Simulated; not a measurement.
# How far PBE and PBEsol part for hypothetical P4/mmm BaTiHO2, uniaxial strain ε_zz = −4.46 %

Take BaTiHO$_{2}$ (space group P4/mmm, No. 123; a = 4.046 Å, c = 3.986 Å; ferromagnetic; a hypothetical phase, not in the database extracts checked) as the base. Axes: x, y, z lie along a, b, c of the conventional cell.

(Cell as relaxed with PBE.)

Levels (PAW): PBE (420 eV, no spin-orbit coupling); PBEsol (420 eV, spin-orbit coupling left out).

Each level relaxes its own structure.

```json
[
 {"base": "volume per atom", "PBE": "13.05 Å³", "PBEsol": "12.49 Å³"},
 {"base": "lattice parameter a", "PBE": "4.046 Å", "PBEsol": "3.994 Å"},
 {"base": "band gap", "PBE": "zero", "PBEsol": "zero"},
 {"base": "largest site moment", "PBE": "0.49 μB", "PBEsol": "0.35 μB"}
]
```

Now apply this change: uniaxial strain ε_zz = −4.46 %, all other strain components held at zero, atoms relaxed at fixed cell.

```json
[
 {"quantity": "magnetic state", "PBE": "ferromagnetic", "PBEsol": "non-magnetic"},
 {"quantity": "shortest interatomic distance", "PBE": "1.904 Å", "PBEsol": "1.870 Å"},
 {"quantity": "energy relative to the base (free energy F)", "PBE": "+15 meV/atom", "PBEsol": "+16 meV/atom"}
]
```

They disagree on the magnetic state; PBE's shortest interatomic distance lies 0.034 Å above PBEsol's (1.8 %); PBE's energy relative to the base lies 0.5 meV/atom below PBEsol's. Neither level is exact; PBEsol is the comparison here, not a measurement.

The magnetic state is the one reached from the starting moments; the real material's order can differ, and small cells can't hold many antiferromagnetic ones. Without a gap, meshes like the base's 12×12×12 leave anisotropic stresses uncertain by several tenths of a GPa, and small strain energies with them. Whether these cells are dynamically stable was not tested. In the strained cell PBE kept its seeded moment, while PBEsol lost it; only one start was tried, so a lower ferromagnetic state under PBEsol isn't ruled out, and the disagreement on magnetism is tentative. No Hubbard U is applied, and correlation can decide whether such a compound is a metal.
